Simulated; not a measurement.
Start of a relaxation of bcc Mo (0 0 1) on antifluorite Mg2Si (0 0 1) (film strained to the substrate, started from cuts of the bulks and a machine-learned relaxation; slabs Mg12Si5 and Mo12, which can lie off the formulas), prepared with a machine-learned potential:

```yaml
crystal:
  lattice:
    - [4.49948, 0.00000, -0.17052]
    - [0.00000, 4.49948, -0.07979]
    - [-1.12585, 0.58863, 27.29716]
  atoms:
    - { symbol: Mg, position: [0.36634, 0.94016, 0.14373] }
    - { symbol: Mg, position: [0.85092, 0.44540, 0.14366] }
    - { symbol: Mg, position: [0.76884, 0.42448, 0.02802] }
    - { symbol: Mg, position: [0.26102, 0.92851, 0.02815] }
    - { symbol: Mg, position: [0.49599, 0.94037, 0.37777] }
    - { symbol: Mg, position: [0.00120, 0.43696, 0.37751] }
    - { symbol: Mg, position: [0.95592, 0.45347, 0.26021] }
    - { symbol: Mg, position: [0.45046, 0.95625, 0.26080] }
    - { symbol: Mg, position: [0.55820, 0.93797, 0.60966] }
    - { symbol: Mg, position: [0.06250, 0.43862, 0.60961] }
    - { symbol: Mg, position: [0.01894, 0.43720, 0.49387] }
    - { symbol: Mg, position: [0.52905, 0.93815, 0.49422] }
    - { symbol: Si, position: [0.90730, 0.94710, 0.20258] }
    - { symbol: Si, position: [0.30838, 0.43396, 0.08371] }
    - { symbol: Si, position: [0.01304, 0.93811, 0.43564] }
    - { symbol: Si, position: [0.47498, 0.44771, 0.31902] }
    - { symbol: Si, position: [0.54277, 0.43766, 0.55385] }
    - { symbol: Mo, position: [0.11604, 0.43548, 0.73024] }
    - { symbol: Mo, position: [0.61578, 0.93519, 0.73015] }
    - { symbol: Mo, position: [0.09172, 0.93678, 0.67892] }
    - { symbol: Mo, position: [0.59235, 0.43626, 0.67769] }
    - { symbol: Mo, position: [0.17320, 0.43282, 0.84660] }
    - { symbol: Mo, position: [0.67293, 0.93263, 0.84637] }
    - { symbol: Mo, position: [0.14430, 0.93285, 0.79151] }
    - { symbol: Mo, position: [0.64468, 0.43298, 0.79129] }
    - { symbol: Mo, position: [0.23512, 0.43277, 0.96029] }
    - { symbol: Mo, position: [0.73172, 0.92942, 0.95900] }
    - { symbol: Mo, position: [0.20778, 0.93479, 0.90790] }
    - { symbol: Mo, position: [0.70857, 0.43352, 0.90775] }
```

Computed with PBE (plane waves to 420 eV, PAW). No spin–orbit coupling; the runs are not spin-polarised. Its k-point mesh 7×7×1, Fermi–Dirac width 0.05 eV.

Held fixed: cell quantities a, b, gamma; free forces relaxed under 0.04 eV/Å.

Task: What does it relax into, and how much energy is released?

Result: The energy falls by 0.141 eV, and the end has space group Cm.

```yaml
crystal:
  lattice:
    - [4.49918, -0.00015, -0.17833]
    - [-0.00034, 4.49931, -0.08868]
    - [-1.17562, 0.53364, 27.23233]
  atoms:
    - { symbol: Mg, position: [0.34408, 0.93760, 0.14294] }
    - { symbol: Mg, position: [0.84446, 0.43740, 0.14287] }
    - { symbol: Mg, position: [0.78547, 0.43755, 0.02698] }
    - { symbol: Mg, position: [0.28473, 0.93754, 0.02702] }
    - { symbol: Mg, position: [0.46117, 0.93770, 0.37747] }
    - { symbol: Mg, position: [0.96101, 0.43783, 0.37748] }
    - { symbol: Mg, position: [0.90244, 0.43727, 0.26044] }
    - { symbol: Mg, position: [0.40252, 0.93735, 0.26042] }
    - { symbol: Mg, position: [0.57637, 0.93739, 0.61089] }
    - { symbol: Mg, position: [0.07703, 0.43731, 0.61092] }
    - { symbol: Mg, position: [0.02003, 0.43768, 0.49507] }
    - { symbol: Mg, position: [0.51991, 0.93758, 0.49499] }
    - { symbol: Si, position: [0.87343, 0.93741, 0.20176] }
    - { symbol: Si, position: [0.31488, 0.43758, 0.08448] }
    - { symbol: Si, position: [0.99034, 0.93767, 0.43616] }
    - { symbol: Si, position: [0.43170, 0.43751, 0.31895] }
    - { symbol: Si, position: [0.54883, 0.43754, 0.55344] }
    - { symbol: Mo, position: [0.13621, 0.43753, 0.73089] }
    - { symbol: Mo, position: [0.63553, 0.93714, 0.73102] }
    - { symbol: Mo, position: [0.11153, 0.93764, 0.68085] }
    - { symbol: Mo, position: [0.61004, 0.43722, 0.67683] }
    - { symbol: Mo, position: [0.19374, 0.43765, 0.84711] }
    - { symbol: Mo, position: [0.69287, 0.93717, 0.84651] }
    - { symbol: Mo, position: [0.16558, 0.93768, 0.79140] }
    - { symbol: Mo, position: [0.66601, 0.43718, 0.79080] }
    - { symbol: Mo, position: [0.25278, 0.43783, 0.96108] }
    - { symbol: Mo, position: [0.74981, 0.93752, 0.95705] }
    - { symbol: Mo, position: [0.22338, 0.93774, 0.90688] }
    - { symbol: Mo, position: [0.72410, 0.43736, 0.90702] }
```
